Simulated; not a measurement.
A 95-atom cell of O vacancy + Y on the Zr site + Y on the Zr site in monoclinic ZrO2, charge −1, off equilibrium (a step of a relaxation). Calculation: PBE, PAW (plane waves to 420 eV). 2×2×2 shifted k-points, spin-polarised from a moment of 1 μB. The relaxation began from the geometry relaxed at the charge before, with small random moves.

```
95
Lattice="10.379 0.000 -0.006 0.000 10.484 0.000 -1.801 0.000 10.606" Properties=species:S:1:pos:R:3 pbc="T T T"
Zr     1.225     0.237     1.120
Y      0.823     2.437     3.771
Zr     3.501     2.830     1.528
Zr     3.079     5.054     4.220
O     -0.129     1.535     1.892
O      1.549     3.964     5.254
O      1.917     3.975     2.532
O      2.434     1.226     2.698
O      2.808     1.329     0.121
O      4.246     3.538     3.456
O      4.718     4.330     0.784
Zr     0.396     0.206     6.488
Zr    -0.092     2.388     9.052
Zr     2.622     2.875     6.858
Zr     2.155     5.008     9.500
O     -1.339     0.941     9.802
O     -0.861     1.738     7.088
O      0.569     3.869    10.460
O      1.017     3.964     7.833
O      1.513     1.279     8.117
O      1.870     1.329     5.471
O      3.384     3.544     8.749
O      3.886     4.332     6.122
Zr     1.256     5.449     1.113
Zr     0.791     7.652     3.759
Zr     3.480     8.082     1.554
Zr     3.031    10.254     4.197
O     -0.385     6.100     4.485
O      0.037     6.887     1.840
O      1.450     9.133     5.200
O      1.920     9.215     2.531
O      2.400     6.529     2.785
O      2.825     6.574     0.123
O      4.259     8.792     3.464
O      4.703     9.579     0.803
Zr     0.357     5.477     6.421
Zr    -0.102     7.640     9.067
Zr     2.628     8.070     6.859
Zr     2.165    10.247     9.512
O     -1.307     6.136     9.798
O     -0.868     6.967     7.149
O      0.567     9.129    10.500
O      1.039     9.213     7.851
O      1.480     6.495     8.090
O      1.959     6.601     5.452
O      3.406     8.775     8.762
O      3.792     9.579     6.112
Zr     6.428     0.229     1.111
Zr     5.951     2.428     3.770
Zr     8.633     2.821     1.549
Zr     8.230     5.035     4.161
O      4.729     0.922     4.512
O      5.173     1.717     1.852
O      6.651     3.964     5.173
O      7.029     3.978     2.486
O      7.474     1.342     2.683
O      8.012     1.338     0.091
O      9.267     3.438     3.483
O      9.944     4.265     0.802
Zr     5.518     0.228     6.413
Zr     5.089     2.389     9.056
Zr     7.800     2.872     6.803
Zr     7.350     4.993     9.502
O      3.856     0.922     9.819
O      4.298     1.697     7.167
O      5.751     3.897    10.466
O      6.222     3.975     7.834
O      6.654     1.272     8.064
O      7.049     1.407     5.424
O      8.569     3.511     8.717
O      8.997     4.375     6.119
Zr     6.417     5.482     1.104
Zr     5.997     7.659     3.763
Zr     8.723     8.079     1.533
Y      8.234    10.316     4.171
O      4.780     6.186     4.524
O      5.197     6.946     1.869
O      6.605     9.140     5.204
O      7.088     9.169     2.480
O      7.564     6.522     2.759
O      8.033     6.570     0.117
O      9.539     8.750     3.358
O      9.939     9.491     0.716
Zr     5.575     5.493     6.423
Zr     5.107     7.637     9.078
Zr     7.808     8.128     6.823
Zr     7.342    10.256     9.492
O      3.862     6.159     9.804
O      4.331     6.966     7.168
O      5.756     9.137    10.481
O      6.215     9.217     7.848
O      6.694     6.513     8.087
O      7.155     6.596     5.418
O      8.587     8.797     8.710
O      9.061     9.602     6.121
```

Q: Which atoms (counted from 1) feel the largest forces, and how much energy is released by the end of this relaxation?

A: 
```tsv
atom	Fx	Fy	Fz	size (eV/Å)
O7	0.26	0.34	-0.32	0.53
O43	0.14	-0.32	0.23	0.42
Zr25	0.20	-0.35	-0.04	0.41
Zr14	-0.26	0.01	-0.30	0.40
O17	0.30	-0.22	-0.11	0.39
```
Relaxation lowers the energy by 0.15 eV.
